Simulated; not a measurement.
Base system: TiN in the rock salt structure (space group Fm-3m, No. 225; a = 4.247 Å; relaxed with 0.1 eV smearing). Axes: x, y, z lie along the cube axes.

(Cell as relaxed with PBE.)

Levels (PAW, earlier PAW set): PBE (420 eV, no SOC); r2SCAN (500 eV, no SOC).

Each level relaxes its own structure.

```tsv
base	PBE	r2SCAN
volume per atom	9.58 Å³	9.49 Å³
lattice parameter a	424.7 pm	423.4 pm
band gap	zero	zero
```

The change: strain tensor (xx, yy, zz, yz, xz, xy) = (+0.01, −1.08, −0.27, −1.64, −0.35, −0.10) %, atoms relaxed at fixed cell.

| quantity | PBE | r2SCAN |
|---|---|---|
| shortest interatomic distance | 210.1 pm | ? |
| pressure (mean of the normal stresses, compression positive) | 4.0 GPa | ? |
| energy relative to the base (free energy F) | +8.2 meV/atom | ? |

### Question
Given the PBE results, estimate those of r2SCAN.

### Answer

- shortest interatomic distance, r2SCAN: 209.4 pm
- pressure (mean of the normal stresses, compression positive), r2SCAN: 4.2 GPa
- energy relative to the base (free energy F), r2SCAN: +8.8 meV/atom

PBE's shortest interatomic distance lies 0.7 pm above r2SCAN's (0.3 %); PBE's pressure lies 0.26 GPa below r2SCAN's; PBE's energy relative to the base lies 0.6 meV/atom below r2SCAN's. Neither level is exact; r2SCAN is the comparison here, not a measurement.

Whether these cells are dynamically stable was not tested. All final runs are without spin polarisation. An odd electron count without spin: TiN.
